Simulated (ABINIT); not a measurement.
ABINIT run on GaP (R3m, 2 atoms in the cell): self-consistent single point.

Level of theory: PBE, PAW (JTH v2.0 PBE PAW) (plane waves; ABINIT 10.0.3).

The change in words: lattice scaled by 0.98; ngkpt: 4 4 4 → 11 11 11. Reference geometry:
```
GaP
1.0
    0.00000     2.73318     2.73318
    2.73318     0.00000     2.73318
    2.73318     2.73318     0.00000
Ga P
1 1
Direct
  0.00528   0.00528   0.00528
  0.25000   0.25000   0.25000
```

Reference input (self-consistent single point, DFT, PBE, plane waves, PAW (JTH v2.0 PBE PAW)): pseudos = [Ga.GGA_PBE-JTH.xml, P.GGA_PBE-JTH.xml]; ecut = 21 Ha; pawecutdg = 42 Ha; pawxcdev = 0; occopt = 3; tsmear = 0.02 eV; ngkpt = 4 4 4; nshiftk = 1; shiftk = 0 0 0; potentials = JTH v2.0 PBE PAW; nband = 14; kptopt = 1. This run's input differs from it in these lines:

```diff
@@ -3,7 +3,7 @@
 pseudos "Ga.GGA_PBE-JTH.xml, P.GGA_PBE-JTH.xml"
-acell 7.3043454512 7.3043454512 7.3043454512
+acell 7.1582598784 7.1582598784 7.1582598784
 rprim
-         0.0000000000    0.7071067812    0.7071067812
+        -0.0000000000    0.7071067812    0.7071067812
          0.7071067812    0.0000000000    0.7071067812
-         0.7071067812    0.7071067812    0.0000000000
+         0.7071067812    0.7071067812   -0.0000000000
 natom 2
@@ -13,4 +13,4 @@
 xcart
-         0.0288677944    0.0288677944    0.0288677944
-         1.3665875000    1.3665875000    1.3665875000
+         0.0282904437    0.0282904437    0.0282904437
+         1.3392560000    1.3392560000    1.3392560000
       Angstrom
@@ -23,3 +23,3 @@
 kptopt 1
-ngkpt 4 4 4
+ngkpt 11 11 11
 nshiftk 1
```

Output (repeated stretches shortened):

```
--- !BeginCycle
solver: {iscf: 17, nstep: 50, nline: 4, wfoptalg: 10, }
tolerances: {tolvrs: 1.00E-12, }
...

     iter   Etot(hartree)      deltaE(h)  residm     nres2
 ETOT  1  -85.696086555767    -8.570E+01 4.327E-01 4.429E+00
 ETOT  2  -85.772045495247    -7.596E-02 1.794E-02 5.097E-01
 ETOT  3  -85.771669014908     3.765E-04 6.328E-03 4.714E-02
 ETOT  4  -85.771747965072    -7.895E-05 9.315E-04 6.262E-03
 ETOT  5  -85.771757923574    -9.959E-06 4.103E-04 1.422E-03
   [... 4 lines left out ...]
 ETOT 10  -85.771779156092    -1.282E-10 9.678E-06 5.608E-10
 ETOT 11  -85.771779156099    -6.921E-12 1.018E-05 1.248E-10
 ETOT 12  -85.771779156100    -1.620E-12 1.062E-05 5.785E-12
 ETOT 13  -85.771779156100    -1.421E-14 1.091E-05 3.283E-13
 At SCF step   13       nres2   =  3.28E-13 < tolvrs=  1.00E-12 =>converged.

 Cartesian components of stress tensor (hartree/bohr^3)
  sigma(1 1)= -2.64752895E-04  sigma(3 2)= -4.39552941E-05
  sigma(2 2)= -2.64752895E-04  sigma(3 1)= -4.39552941E-05
  sigma(3 3)= -2.64752895E-04  sigma(2 1)= -4.39552941E-05

 ----iterations are completed or convergence reached----

 reduced coordinates (array xred) for    2 atoms
       0.005281000015      0.005281000015      0.005281000015
       0.250000001089      0.250000001089      0.250000001089
 cartesian forces (eV/Angstrom) at end:
    1     -0.35418397572169    -0.35418397572169    -0.35418397572169
    2      0.35418397572169     0.35418397572169     0.35418397572169
 frms,max,avg= 3.5418398E-01 3.5418398E-01  -2.950E-06 -2.950E-06 -2.950E-06 e/A
   [... lines left out ...]
 Fermi (or HOMO) energy (hartree) =   0.24598   Average Vxc (hartree)=  -0.35087
 Fermi (or HOMO) energy (eV) =   6.69352   Average Vxc (eV)=  -9.54753
   [... lines left out ...]
'-kT*entropy'       : -2.07121583030474E-15
total_energy        : -8.57717791953878E+01
total_energy_eV     : -2.33396880804086E+03
...

-Cartesian components of stress tensor (GPa)         [Pressure=  7.7893E+00 GPa]
- sigma(1 1)= -7.78929779E+00  sigma(3 2)= -1.29320918E+00
- sigma(2 2)= -7.78929779E+00  sigma(3 1)= -1.29320918E+00
- sigma(3 3)= -7.78929779E+00  sigma(2 1)= -1.29320918E+00

 Calculation completed.
```

The run converged in 13 iterations. Against the reference run the free energy falls by 35.3 meV/atom, the pressure goes from 2.30 to 7.79 GPa, the largest force goes from 0.547 to 0.613 eV/Å and the gap on the mesh goes from 1.508 to 1.402 eV. These differences mix the compression with the change of k-mesh. The fall in energy comes from the denser mesh: at positive pressure, compression alone raises the energy.

The starting cell has typed, rounded lattice constants, without a prior relaxation at this level. Its lattice was rescaled by up to half a per cent. One atom was moved a little off its site on purpose. For this run, on top of that: lattice scaled by 0.98. With a pressure of about 8 GPa the cell is away from its equilibrium volume at this level.

Cost on one core of a shared machine: roughly 2 min.
